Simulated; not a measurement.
Response to strain in ZnSiP2

The parent structure is ZnSiP2 in the chalcopyrite structure (space group I-42d, No. 122; a = 5.419 Å, c = 10.540 Å). Axes: x, y, z lie along a, b, c of the conventional cell.

Strains are applied to the cell and any free atomic positions relax; under biaxial strain the out-of-plane vector relaxes too.

Level of theory: DFT with PBE, PAW potentials and a 420 eV plane-wave cutoff, no spin-orbit coupling.

Notes on the quantities. in-plane stress: mean in-plane stress (compression positive).

```tsv
variant	smallest direct gap	band gap	in-plane stress
base	1.36 eV	1.36 eV	–
biaxial strain −3.00 %, plane normal [001], relaxed out of plane	1.56 eV	1.28 eV	+4.5 GPa
biaxial strain −2.25 %, plane normal [001], relaxed out of plane	(withheld)	1.35 eV	(withheld)
biaxial strain −1.50 %, plane normal [001], relaxed out of plane	1.52 eV	1.42 eV	+2.1 GPa
biaxial strain −0.75 %, plane normal [001], relaxed out of plane	1.44 eV	1.42 eV	+1.0 GPa
```

### Question
Some entries are withheld; estimate them.

### Answer

- biaxial strain −2.25 %, plane normal [001], relaxed out of plane, smallest direct gap: 1.54 eV
- biaxial strain −2.25 %, plane normal [001], relaxed out of plane, in-plane stress: +3.3 GPa

Stability against distortions was not tested.
